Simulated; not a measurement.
A set of cells, compared by their work function (top / bottom face where they differ).

Cell A: a slab of Al (fcc, Fm-3m) cut along (111), 7 atoms, hexagonal cell of 2.86 Å (7.1 Å²), symmetry P-3m1 within 0.02 Å, 14.0 Å thick under 16 Å of vacuum, in-plane vectors held at the crystal's; planes from bottom to top: Al × 7; all atoms within 0.5 Å of the crystal's sites, in a cell too small to show a reconstruction; spin state with PBE: run without spin, k-point mesh 18×18×1.
```
Al
1.0
    2.85711     0.00000     0.00000
    1.42856     2.47433     0.00000
    0.00000     0.00000    29.99694
Al
7
Direct
  0.00000   0.00000   0.26664
  0.33333   0.33333   0.34499
  0.66667   0.66667   0.42212
  0.00000   0.00000   0.50000
  0.33333   0.33333   0.57788
  0.66667   0.66667   0.65501
  0.00000   0.00000   0.73336
```

Cell B: a slab of Al (fcc, Fm-3m) cut along (111), 30 atoms, hexagonal cell of 5.71 Å (28.3 Å²), symmetry P-3m1 within 0.02 Å, 15.8 Å thick under 15 Å of vacuum, in-plane vectors held at the crystal's; planes from bottom to top: H | Al4 × 7 | H; added, foreign or displaced atoms, above the top plane and below the bottom plane: two times H bound to 3 Al at 1.93 Å; spin state with PBE: run without spin, k-point mesh 9×9×1.
```yaml
crystal:
  lattice:
    - [5.71423, 0.00000, 0.00000]
    - [2.85711, 4.94866, 0.00000]
    - [0.00000, 0.00000, 31.09476]
  atoms:
    - { symbol: Al, position: [0.00480, 0.00480, 0.27503] }
    - { symbol: Al, position: [0.16667, 0.16667, 0.35177] }
    - { symbol: Al, position: [0.83133, 0.33433, 0.42496] }
    - { symbol: Al, position: [0.00000, 0.00000, 0.50000] }
    - { symbol: Al, position: [0.16667, 0.16667, 0.57558] }
    - { symbol: Al, position: [0.83473, 0.33263, 0.65061] }
    - { symbol: Al, position: [0.99520, 0.99520, 0.72497] }
    - { symbol: Al, position: [0.00480, 0.49041, 0.27503] }
    - { symbol: Al, position: [0.16527, 0.66737, 0.34939] }
    - { symbol: Al, position: [0.83333, 0.83333, 0.42442] }
    - { symbol: Al, position: [0.00000, 0.50000, 0.50000] }
    - { symbol: Al, position: [0.16867, 0.66567, 0.57504] }
    - { symbol: Al, position: [0.83333, 0.83333, 0.64823] }
    - { symbol: Al, position: [0.99520, 0.50959, 0.72497] }
    - { symbol: Al, position: [0.49041, 0.00480, 0.27503] }
    - { symbol: Al, position: [0.66737, 0.16527, 0.34939] }
    - { symbol: Al, position: [0.33433, 0.33433, 0.42496] }
    - { symbol: Al, position: [0.50000, 0.00000, 0.50000] }
    - { symbol: Al, position: [0.66567, 0.16867, 0.57504] }
    - { symbol: Al, position: [0.33263, 0.33263, 0.65061] }
    - { symbol: Al, position: [0.50959, 0.99520, 0.72497] }
    - { symbol: Al, position: [0.50000, 0.50000, 0.27510] }
    - { symbol: Al, position: [0.66737, 0.66737, 0.34939] }
    - { symbol: Al, position: [0.33433, 0.83133, 0.42496] }
    - { symbol: Al, position: [0.50000, 0.50000, 0.50000] }
    - { symbol: Al, position: [0.66567, 0.66567, 0.57504] }
    - { symbol: Al, position: [0.33263, 0.83473, 0.65061] }
    - { symbol: Al, position: [0.50000, 0.50000, 0.72490] }
    - { symbol: H, position: [0.16667, 0.16667, 0.75420] }
    - { symbol: H, position: [0.83333, 0.83333, 0.24580] }
```

Cell C: a slab of Al (fcc, Fm-3m) cut along (111), 16 atoms, oblique cell of 5.71 × 2.86 Å (14.1 Å²), symmetry P2/m within 0.02 Å, 15.9 Å thick under 15 Å of vacuum, in-plane vectors held at the crystal's; planes from bottom to top: H | Al2 × 7 | H; added, foreign or displaced atoms, above the top plane and below the bottom plane: two times H bound to 3 Al at 1.92–1.93 Å; spin state with PBE: run without spin, k-point mesh 9×18×1.
```
CELL_PARAMETERS angstrom
      5.71423     0.00000     0.00000
      1.42856     2.47433     0.00000
      0.00000     0.00000    31.09476
ATOMIC_POSITIONS crystal
  Al 0.01148 0.98852 0.27533
  Al 0.16172 0.33828 0.35092
  Al 0.82872 0.67128 0.42452
  Al 0.00000 0.00000 0.50000
  Al 0.17128 0.32872 0.57548
  Al 0.83828 0.66172 0.64908
  Al 0.98852 0.01148 0.72467
  Al 0.49127 0.00873 0.27528
  Al 0.66471 0.33529 0.34809
  Al 0.33373 0.66627 0.42512
  Al 0.50000 0.00000 0.50000
  Al 0.66627 0.33373 0.57488
  Al 0.33529 0.66471 0.65191
  Al 0.50873 0.99127 0.72472
  H  0.16994 0.33006 0.75507
  H  0.83006 0.66994 0.24493
```

Cell D: a slab of Al (fcc, Fm-3m) cut along (111), 9 atoms, hexagonal cell of 2.86 Å (7.1 Å²), symmetry P-3m1 within 0.02 Å, 15.9 Å thick under 15 Å of vacuum, in-plane vectors held at the crystal's; planes from bottom to top: H | Al × 7 | H; added, foreign or displaced atoms, above the top plane and below the bottom plane: two times H bound to 3 Al at 1.93 Å; spin state with PBE: run without spin, k-point mesh 18×18×1.
```
CELL_PARAMETERS angstrom
      2.85711     0.00000     0.00000
      1.42856     2.47433     0.00000
      0.00000     0.00000    31.09476
ATOMIC_POSITIONS crystal
  Al 0.00000 0.00000 0.27673
  Al 0.33333 0.33333 0.34951
  Al 0.66667 0.66667 0.42516
  Al 0.00000 0.00000 0.50000
  Al 0.33333 0.33333 0.57484
  Al 0.66667 0.66667 0.65049
  Al 0.00000 0.00000 0.72327
  H  0.33333 0.33333 0.75558
  H  0.66667 0.66667 0.24442
```

All numbers come from an electronic-structure code, plane waves with PAW, its PAW set soft_1, cutoff 420 eV, 500 eV for r2SCAN. The structures are at rest with PBE, within the held lattices; other levels are single points on them. Neutral cells; Fermi-Dirac smearing of at most 0.10 eV in the solids, energies taken to zero width. The lattices are those relaxed with PBE, so at other levels the solids can be strained, which adds to the spread. Larger cells are relaxed from a start prepared with the learned potential CHGNet till forces fall under 0.03 eV/Å, which some starts already meet. No structure search was made; lower ones may exist. No correction for cell size. A dispersion term ran beside these levels; it doesn't touch the electrons. Vacuum level less Fermi level; the slabs are metallic.

Problem. What does PBE give for the work function (top / bottom face where they differ) of each cell (eV)?

Solution. 
| cell | PBE |
|---|---|
| A | 4.04 |
| B | 3.96 |
| C | 3.89 |
| D | 3.81 |

With PBE the top face's value is lowest for D and highest for A.

Problem. How do the other levels compare?

Solution. 
```csv
system,r2SCAN
A,4.08
B,3.97
C,3.87
D,3.73
```

With r2SCAN the top face's value is lowest for D and highest for A.
